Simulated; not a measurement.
Here is the system:

```
CELL_PARAMETERS angstrom
      0.01901     3.19473     3.17641
      3.19473     0.01901     3.17641
      3.21374     3.21374     0.00000
ATOMIC_POSITIONS crystal
  Mg 0.75052 0.75052 0.74948
  Mg 0.24948 0.24948 0.25052
  Ge 0.00000 0.00000 0.00000
```

Level of theory: PBEsol with spin-orbit coupling, rigid bands (plane waves, PAW). Condition of this run: uniaxial stress along [110] of -1 GPa (compression positive) (the target of the relaxation). Geometry: cell and atoms relaxed with PBEsol, then loaded as said.

Question: Is this a good metal at this level?

Answer: No. No gap shows, but r2SCAN opens one on the same cell, so the missing gap may be the functional's error (that test had no spin-orbit coupling). N(E_F) = 0.039 states/eV a cell at 300 K and the Drude plasma energy along the best axis is 0.29 eV, several times under that of a simple or noble metal.
